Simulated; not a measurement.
Base system: GaP in the zinc blende structure (space group F-43m, No. 216; a = 5.506 Å).

The other end (x = 1) is GaAs in the zinc blende structure (space group F-43m, No. 216): 23.71 Å³/atom, gap 0.16 eV.

Calculations: PBE (plane waves to 420 eV, PAW, without spin-orbit coupling), earlier PAW set.

Base values:

- Band gap: 1.58 eV
- Volume per atom: 20.87 Å³

One thing is altered: a fraction x = 0.667 of the P sites is given to As, ordered in a cell of 6 atoms (starting symmetry Imm2) and fully relaxed.

Starting cell:

```
CELL_PARAMETERS angstrom
      0.00000    -2.83418    -2.83418
     -5.66837     0.00000     0.00000
      2.83418     5.66837    -2.83418
ATOMIC_POSITIONS crystal
  P  0.50000 0.25000 0.00000
  As 0.83333 0.58333 0.66667
  As 0.16667 0.91667 0.33333
  Ga 0.00000 0.00000 0.00000
  Ga 0.33333 0.33333 0.66667
  Ga 0.66667 0.66667 0.33333
```

**Question.** What happens to the band gap?

**Answer.** The band gap falls by 1.00 eV, from 1.58 eV to 0.58 eV.

**Question.** What happens to the volume per atom?

**Answer.** The volume per atom grows by 1.84 Å³ (20.87 Å³ → 22.71 Å³).

These are small ordered cells, not random alloys; other orderings at the same x differ. Whether these cells are dynamically stable was not tested. A zero or small gap of GaAs can be the functional's error rather than a property of the material.

The program is a first-principles code.
